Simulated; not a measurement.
**Li2O with two functionals, 6 layers**

Take Li2O in the anti-fluorite structure (space group Fm-3m, No. 225; a = 4.6261 Å) as the base. Axes: x, y, z lie along the cube axes.

(Cell as relaxed with PBE.)

Levels (PAW): PBE (420 eV, no SOC); r2SCAN (500 eV, no spin-orbit coupling).

Each level relaxes its own structure.

```
base                     PBE   r2SCAN
-------------------  -------  -------
volume per atom      8.25 Å³  7.97 Å³
lattice parameter a  4.626 Å  4.573 Å
band gap             4.98 eV  5.77 eV
```

The change: a free-standing slab of 6 layers (18 atoms, 3 a layer) is cut normal to [111], with 15 Å of vacuum and the in-plane cell held at bulk.

```csv
quantity,PBE,r2SCAN
excess energy per area of both faces (slab less bulk energy over the cell's area: twice a surface energy) (uncertain by up to 0.03 J/m²),1.07 J/m²,___
band gap,3.00 eV,___
shift of the gap caused by the change,-1.98 eV,___
shortest interatomic distance,1.987 Å,___
```

What does r2SCAN give?


- excess energy per area of both faces (slab less bulk energy over the cell's area: twice a surface energy) (uncertain by up to 0.03 J/m²), r2SCAN: 1.31 J/m²
- band gap, r2SCAN: 3.45 eV
- shift of the gap caused by the change, r2SCAN: -2.31 eV
- shortest interatomic distance, r2SCAN: 1.968 Å

PBE's excess energy per area of both faces lies 0.24 J/m² below r2SCAN's; PBE's band gap lies 0.45 eV below r2SCAN's; PBE's shift of the gap caused by the change lies 0.335 eV above r2SCAN's; PBE's shortest interatomic distance lies 0.019 Å above r2SCAN's (1.0 %). Neither level is exact; r2SCAN is the comparison here, not a measurement.

The excess energy carries the mismatch between the slab's and the bulk's meshes. Whether these cells are dynamically stable was not tested.
